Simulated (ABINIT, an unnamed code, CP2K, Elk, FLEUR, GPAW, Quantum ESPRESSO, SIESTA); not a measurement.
# Code comparison for Na2Se (Fm-3m, 3 atoms in the cell)

Self-consistent single point.

```xyz
3
Lattice="0.0000 3.3798 3.3798 3.3798 0.0000 3.3798 3.3798 3.3798 0.0000" Properties=species:S:1:pos:R:3 pbc="T T T"
Na     1.6899     1.6899     1.6899
Na     5.0697     5.0697     5.0697
Se     0.0000     0.0000     0.0000
```

All programs got the same cell, k-point mesh and kind of occupations (in the unnamed code's words: kpoints.mp_grid.grid = 7 7 7; scf.occupations.method = fermi_dirac; scf.occupations.width = 0.05 eV); potentials, basis and cutoffs are each program's usual ones.

| code | model | pressure (GPa) | gap on the mesh (eV) | k-points | cutoff |
|---|---|---|---|---|---|
| Elk | PBEsol, all-electron FP-LAPW, Elk's shipped species files, APW+lo basis with extra local orbitals | – | 1.997 | 20 | rgkmax 7.5 |
| Quantum ESPRESSO | PBEsol, PseudoDojo standard norm-conserving (PBESOL) pseudopotentials | 0.15 | 2.011 | 20 | 90 Ry |
| ABINIT | PBEsol, norm-conserving pseudopotentials (PseudoDojo nc-sr-04 PBEsol standard) | 0.15 | 2.011 | 20 | 44 Ha |
| FLEUR | PBEsol, all-electron FLAPW (FLEUR), scalar-relativistic valence | – | 2.046 | 20 | Kmax 4 1/bohr |
| unnamed code | PBEsol, default PAW files made with PBE | 0.14 | 2.013 | 20 | 420 eV |
| CP2K | PBEsol, GPW, DZVP-MOLOPT-SR-GTH basis, GTH-PBE potentials (GTH_POTENTIALS) | 0.77 | 1.966 | 172 | grid 950 Ry |
| SIESTA | GGA PBEsol, numerical atomic orbitals DZP, PseudoDojo PBEsol standard norm-conserving potentials (rewritten from UPF to PSML) | 0.32 | 2.069 | 172 | grid 300 Ry |
| GPAW | PBEsol, GPAW PAW datasets PBEsol (made by gpaw-setup) | 0.20 | 2.022 | 20 | 850 eV |

A dash marks a value that a program does not give, or that is left out as unsure.

Gaps are read on the mesh.

The spread over the programs that give each value: pressure within 0.63 GPa; gap on the mesh within 0.103 eV.

The starting cell comes from a database of computed structures (which also holds hypothetical and non-ambient phases and stackings), without a prior relaxation at this level.

### Question
Why do the programs differ, and what cannot be compared?

### Answer
Differences of this kind can come from the potentials, where these differ, and from what each basis and cutoff leave unconverged. The valence holds different numbers of electrons (Quantum ESPRESSO 34, ABINIT 34, FLEUR 34, the unnamed code 34, CP2K 24, SIESTA 34, GPAW 20). The zero of total energies and Fermi levels follows the potentials and each program's conventions, so they are not compared here. CP2K and SIESTA use small atom-centred bases, whose incompleteness enters pressures, forces and empty levels differently from a plane-wave cutoff. Elk and FLEUR treat all electrons, but the usual bases taken here (sphere radii, linearisation, local orbitals, empty states) were not tested for convergence, so the values are no reference for the others. The unnamed code's pressure is given at a fixed set of plane waves, as the other plane-wave codes print theirs. The programs reduce the same mesh by symmetry to different extents, which changes the work and not the result.

Keys are those of the unnamed code.
